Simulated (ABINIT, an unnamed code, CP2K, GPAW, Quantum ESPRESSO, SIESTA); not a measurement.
**Zn3In (Cmcm, 8 atoms in the cell) computed with different codes at matched settings**

Self-consistent single point, at a second geometry (lattice scaled by 0.98). First geometry:

```
Zn3In
1.0
    2.56602    -6.51354     0.00000
    2.56602     6.51354     0.00000
    0.00000     0.00000     4.53184
Zn In
6 2
Direct
  0.88460   0.11540   0.25000
  0.11540   0.88460   0.75000
  0.32892   0.18452   0.25000
  0.67108   0.81548   0.75000
  0.18452   0.32892   0.75000
  0.81548   0.67108   0.25000
  0.70532   0.29468   0.75000
  0.29468   0.70532   0.25000
```

Shared settings, as the unnamed code writes them: kpoints.mp_grid.grid = 3 3 4; scf.occupations.method = fermi_dirac; scf.occupations.width = 0.05 eV. Potentials and cutoffs stand in the table.

```
code                                                                                                                                 model  ΔF from the first geometry (meV/atom)  pressure (GPa)  largest force (eV/Å)       cutoff
----------------  ------------------------------------------------------------------------------------------------------------------------  -------------------------------------  --------------  --------------------  -----------
SIESTA            LDA PW92, numerical atomic orbitals TZP, PseudoDojo LDA standard norm-conserving potentials (rewritten from UPF to PSML)                                  -54.2           -5.86                 0.098  grid 300 Ry
Quantum ESPRESSO                                                                            LDA (PZ), PSlibrary PAW (LDA) pseudopotentials                                  -36.9           -5.65                 0.100        50 Ry
ABINIT                                                                                                  LDA (PW92), PAW (JTH v2.0 LDA PAW)                                  -36.6           -4.06                 0.098        60 Ry
unnamed                                                                                                LDA (PW92), PAW files made with PBE                                  -36.4           -3.73                 0.091      default
GPAW                                                                         LDA (Perdew-Wang 92), GPAW PAW datasets LDA (gpaw-data 1.0.1)                                  -38.4           -4.01                 0.090       850 eV
CP2K                                                  LDA (Pade form), GPW, DZVP-MOLOPT-SR-GTH basis, GTH-PADE potentials (GTH_POTENTIALS)                                  -33.0           -3.11                 0.083  grid 600 Ry
```

For Quantum ESPRESSO (by 1.9 GPa) the energy change implies a higher mean pressure, against the two pressures, than for the other programs: a sign of finite-basis (Pulay) stress.

Size of the force on each atom (eV/Å): Sizes of forces hide their directions.

```
code                Zn1    Zn2    Zn3    Zn4    Zn5    Zn6    In7    In8
----------------  -----  -----  -----  -----  -----  -----  -----  -----
SIESTA            0.020  0.020  0.082  0.082  0.082  0.082  0.098  0.098
Quantum ESPRESSO  0.100  0.100  0.044  0.044  0.044  0.044  0.078  0.078
ABINIT            0.098  0.098  0.037  0.037  0.037  0.037  0.082  0.082
unnamed           0.091  0.091  0.038  0.038  0.038  0.038  0.077  0.077
GPAW              0.088  0.088  0.032  0.032  0.032  0.032  0.090  0.090
CP2K              0.083  0.083  0.037  0.037  0.037  0.037  0.068  0.068
```

The spread over the programs that give each value: ΔF from the first geometry within 21.2 meV/atom; pressure within 2.75 GPa; largest force within 0.017 eV/Å.

SIESTA and CP2K use small atom-centred bases, whose incompleteness enters pressures, forces and empty levels differently from a plane-wave cutoff. The unnamed code's pressure is given at a fixed set of plane waves, as the other plane-wave codes print theirs; with its correction for the finite basis it is -3.69 GPa. The same LDA comes in different parametrisations, which differ slightly. In the pressure, SIESTA (by 1.83) and Quantum ESPRESSO (by 1.62) lie more than 1 GPa from the median of the plane-wave programs. In the force vectors, SIESTA (by 0.177) lies more than 0.08 eV/Å from the median of the plane-wave programs.

The shared mesh is coarse (it stands for a supercell whose shortest vector is 15 Å), so the values are not converged in it.

The starting cell comes from a database of computed structures (which also holds hypothetical and non-ambient phases and stackings), without a prior relaxation at this level. For this run, on top of that: lattice scaled by 0.98.

Left out of this page: Elk (unsound by tests on forces, stress, charge or solver warnings); FLEUR (with a known weakness of the program).

Keys are those of the unnamed code.
